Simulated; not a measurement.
For W (Fm-3m, No. 225; start COD 1534935; another form than the element's usual one), PBEsol (plane waves, PAW) gives:

```
Item                      Result
------------------  ------------
lattice constant a       3.998 Å
bulk modulus B0          301 GPa
cohesive energy     8.68 eV/atom
```

Problem. What does r²SCAN (plane waves, PAW) give for the same quantities?

Solution. 
- lattice constant a: 4.018 Å (increases by 0.5 %)
- bulk modulus: 298 GPa (decreases by 1.0 %)
- cohesive energy: 7.41 eV/atom (decreases by 1.27 eV/atom)

Changes are worked out from the printed values. The free W atom behind the cohesive energy was set to a moment of 4 μB under PBEsol and 6 μB under r²SCAN, so the change in cohesive energy also holds a change of the atom's spin state.

Unless a cell is named, each level is at its own relaxed cell (PBEsol 15.98, r²SCAN 16.22 Å³/atom).

Levels without +SOC leave out spin–orbit coupling, which shifts energies and cells of such heavy elements.

Caveats: the bulk modulus is −V dP/dV from two relaxed cells at ±2 % in volume (PBEsol, r²SCAN); the relaxation could not lower the start's symmetry, so the cell can be a saddle point above a distorted one (PBEsol, r²SCAN). The program's density-functional and Hartree–Fock values are scalar-relativistic unless marked +SOC, with PAW data made under PBE.
